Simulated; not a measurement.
Abridged output:

```
Pseudopotential: Sn, paw, valence charge 14
Pseudopotential: Ti, paw, valence charge 12
Pseudopotential: S, paw, valence charge 6
Crystal: 9 atoms, lattice volume = 198.336 Å³
Basis set: ecut = 500 eV, 5071 PW (Γ), exchange–correlation on 162×162×192 points (27 copies of the dense FFT grid, shifted against one another)
Bands: 47, of which v1, the nominal top of the filled ones, is band 38 counted from 1 (37 counted from 0)
Symmetry: 4 space group operations
k-points: 117 of 400
Functional: x = r2scan, c = r2scan + rvv10(b = 11.95, C = 0.0093); τ floored in thin density (d = 2e-4 eV/Å³)
SCF iter   1: F=—  HF=-20017.283808 eV  |F-HF|=—  |Δ(HF+E_count)|=         —  Δρ=5.83e-2  dr2=2.35e1  dr2_τ=2.70e-1  ethr=3.10e-3  ⟨swp⟩=8.5  Hψ=25573  notcnv=0  defer=63
SCF iter   2: F=—  HF=-20016.793146 eV  |F-HF|=—  |Δ(HF+E_count)|=   4.91e-1  Δρ=4.98e-2  dr2=5.80e0  dr2_τ=5.31e-1  ethr=3.10e-3  ⟨swp⟩=4.2  Hψ=12962  notcnv=0  defer=205
SCF 1 converged in 12 iterations: F = -20015.765147 eV  dr2 = 3.71e-10
SCF converged after 12 iterations
Free energy (F): -20015.765147 eV
Internal energy: -20015.765052 eV  (E = F + TS)
E sigma→0 (E₀):  -20015.765099 eV
Entropy (-TS):   -0.000095 eV (-0.011 meV/atom)
Fermi energy:    6.747324 eV
--- Forces (eV/Å), atoms counted from 1 ---
  atom   1  Sn     0.00104728     0.00000000    -0.00015671
  atom   2  Sn    -0.00104728    -0.00000000     0.00015671
  atom   3  Ti     0.00000000     0.00000000    -0.00000000
  atom   4  S     -0.00012385     0.00000000    -0.00008215
  atom   5  S      0.00015685     0.00000000    -0.00048312
  atom   6  S     -0.00050335     0.00000000    -0.00014223
  atom   7  S     -0.00015685    -0.00000000     0.00048312
  atom   8  S      0.00012385    -0.00000000     0.00008215
  atom   9  S      0.00050335    -0.00000000     0.00014223
--- Stress (GPa, compression-positive) ---
        0.005403       0.000000       0.004372
        0.000000       0.000458       0.000000
        0.004351       0.000000      -0.002781
  P = ⅓ Tr σ = 0.0010 GPa (0.010 kbar)
```

Problem. What was computed, and what are the main results?

Solution. TiSn2S6, 9 atoms in the cell, with Kohn–Sham DFT with the r2SCAN+rVV10 functional, run with PAW and 500 eV plane waves, spin-orbit coupling left out, earlier PAW set. The last SCF converged to F = -20015.765147 eV, or -2223.9739 eV per atom, at a pressure of 0.00 GPa. The total energy compares only with runs of the same code, potentials and settings.

Each cell is one ordered arrangement of few atoms, which overstates ordering effects compared with a random alloy. No phonon test of stability was made. All final runs are without spin polarisation. The cell was made from TiS2 by this change: x(Sn) = 0.667, 9 atoms, C2/m.
